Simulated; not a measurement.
Start from Se (space group P3_121, No. 152; a = 4.506 Å, c = 4.991 Å; made of chains).

The other end (x = 1) is Te (space group P3_121, No. 152; made of chains): 36.43 Å³/atom, gap 0.54 eV.

Calculations: plane-wave PAW DFT at the r2SCAN level (unnamed code 500 eV), without spin-orbit coupling.

One thing is altered: Te replaces 66.7 % of the Se, ordered in a cell of 6 atoms (starting symmetry P1) and fully relaxed.

Tabulated Pauling electronegativity and covalent radius: Se 2.55, 1.20 Å; Te 2.10, 1.38 Å.

Starting cell:

```yaml
crystal:
  lattice:
    - [-4.73911, 0.00000, 0.00000]
    - [0.00000, 0.00000, -5.24987]
    - [0.00000, -8.20838, 0.00000]
  atoms:
    - { symbol: Te, position: [0.78291, 0.16667, 0.00000] }
    - { symbol: Se, position: [0.28291, 0.16667, 0.50000] }
    - { symbol: Te, position: [0.10854, 0.83333, 0.89146] }
    - { symbol: Te, position: [0.60854, 0.83333, 0.39146] }
    - { symbol: Te, position: [0.60854, 0.50000, 0.60854] }
    - { symbol: Se, position: [0.10854, 0.50000, 0.10854] }
```

Q: What happens to the gap character and deviation of the volume from the linear?

A: The gap character (in this cell's own zone, which can be folded) comes out as direct at k = (0.286, -1/2, 0) in the run's primitive reciprocal basis, a point of the 7 × 6 × 4 k-mesh (the true band edges can lie between mesh points, so a slightly indirect gap isn't ruled out); the deviation of the volume from the linear (Vegard-type) interpolation is -0.4 %.

These are small ordered cells, not random alloys; other orderings at the same x differ. Spin-orbit coupling, missing from the scalar runs, can matter with Te. Whether these cells are dynamically stable was not tested. No dispersion term is included, though the crystal is made of layers, chains or molecules, so its spacings can come out too wide. k-point labels follow each cell's own Brillouin zone.
